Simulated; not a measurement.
Cell of (CdTe)5/(HgTe)11 zinc blende (110) superlattice on InSb (the substrate's cell is 0.3 % off cubic on its mesh, so the two in-plane strains differ), relaxed at this level with a, b, angles of the cell held:

```xyz
32
Lattice="4.6965 0.0000 0.0000 0.0000 6.6248 0.0000 0.0000 0.0000 37.6215" Properties=species:S:1:pos:R:3 pbc="T T T"
Cd     0.0000    -0.0152    -0.0027
Te     2.3482     1.6314    -0.0033
Cd     2.3482     3.2920     2.3338
Te     0.0000     4.9419     2.3317
Cd     0.0000    -0.0219     4.6697
Te     2.3482     1.6279     4.6697
Cd     2.3482     3.2920     7.0055
Te     0.0000     4.9419     7.0077
Cd     0.0000    -0.0152     9.3421
Te     2.3482     1.6314     9.3426
Hg     2.3482     3.3104    11.6855
Te     0.0000     4.9717    11.6957
Hg     0.0000     0.0091    14.0454
Te     2.3482     1.6684    14.0498
Hg     2.3482     3.3224    16.4020
Te     0.0000     4.9847    16.4059
Hg     0.0000     0.0089    18.7610
Te     2.3482     1.6734    18.7631
Hg     2.3482     3.3204    21.1209
Te     0.0000     4.9858    21.1216
Hg     0.0000     0.0077    23.4804
Te     2.3482     1.6732    23.4804
Hg     2.3482     3.3204    25.8400
Te     0.0000     4.9858    25.8393
Hg     0.0000     0.0089    28.1998
Te     2.3482     1.6734    28.1977
Hg     2.3482     3.3224    30.5588
Te     0.0000     4.9847    30.5549
Hg     0.0000     0.0091    32.9154
Te     2.3482     1.6684    32.9110
Hg     2.3482     3.3104    35.2753
Te     0.0000     4.9717    35.2651
```

The numbers are results of PBE (plane waves to 420 eV, PAW), not measurements. Scalar-relativistic, without spin–orbit coupling. Its k-point mesh 7×5×1, Fermi–Dirac width 0.01 eV.

Problem. Give the plane-averaged electrostatic potential energy of an electron along the normal (the smooth PAW potential), about its mean over the cell.

Solution. 
| z (Å) | V (eV) |
|---|---|
| 0.000 | -0.03 |
| 0.441 | -0.53 |
| 0.882 | 1.25 |
| 1.323 | 1.95 |
| 1.617 | 0.21 |
| 2.057 | -0.36 |
| 2.498 | -0.19 |
| 2.939 | -0.26 |
| 3.380 | 2.12 |
| 3.821 | 1.02 |
| 4.262 | -0.52 |
| 4.703 | -0.05 |
| 4.997 | -0.44 |
| 5.437 | 0.51 |
| 5.878 | 2.31 |
| 6.319 | 0.06 |
| 6.760 | -0.32 |
| 7.201 | -0.22 |
| 7.642 | -0.16 |
| 7.936 | 1.53 |
| 8.377 | 1.73 |
| 8.818 | -0.46 |
| 9.258 | -0.08 |
| 9.699 | -0.45 |
| 10.140 | 0.75 |
| 10.581 | 2.35 |
| 10.875 | 0.64 |
| 11.316 | -1.62 |
| 11.757 | -1.30 |
| 12.198 | -1.29 |
| 12.638 | 1.72 |
| 13.079 | 1.85 |
| 13.520 | -1.27 |
| 13.961 | -1.34 |
| 14.255 | -1.46 |
| 14.696 | -0.62 |
| 15.137 | 2.35 |
| 15.578 | 0.76 |
| 16.019 | -1.60 |
| 16.459 | -1.32 |
| 16.900 | -1.37 |
| 17.194 | 0.47 |
| 17.635 | 2.43 |
| 18.076 | -0.37 |
| 18.517 | -1.54 |
| 18.958 | -1.47 |
| 19.399 | -0.71 |
| 19.839 | 2.31 |
| 20.280 | 0.88 |
| 20.574 | -1.20 |
| 21.015 | -1.37 |
| 21.456 | -1.60 |
| 21.897 | 0.34 |
| 22.338 | 2.44 |
| 22.779 | -0.26 |
| 23.220 | -1.55 |
| 23.513 | -1.32 |
| 23.954 | -1.46 |
| 24.395 | 1.46 |
| 24.836 | 2.02 |
| 25.277 | -1.13 |
| 25.718 | -1.38 |
| 26.159 | -1.60 |
| 26.600 | 0.21 |
| 26.893 | 2.24 |
| 27.334 | 1.07 |
| 27.775 | -1.54 |
| 28.216 | -1.31 |
| 28.657 | -1.49 |
| 29.098 | 1.35 |
| 29.539 | 2.09 |
| 29.833 | -0.07 |
| 30.274 | -1.55 |
| 30.714 | -1.43 |
| 31.155 | -0.95 |
| 31.596 | 2.19 |
| 32.037 | 1.18 |
| 32.478 | -1.51 |
| 32.772 | -1.38 |
| 33.213 | -1.58 |
| 33.654 | 0.06 |
| 34.094 | 2.48 |
| 34.535 | 0.05 |
| 34.976 | -1.52 |
| 35.417 | -1.42 |
| 35.858 | -1.04 |
| 36.152 | 1.18 |
| 36.593 | 2.11 |
| 37.034 | -0.29 |
| 37.475 | -0.14 |
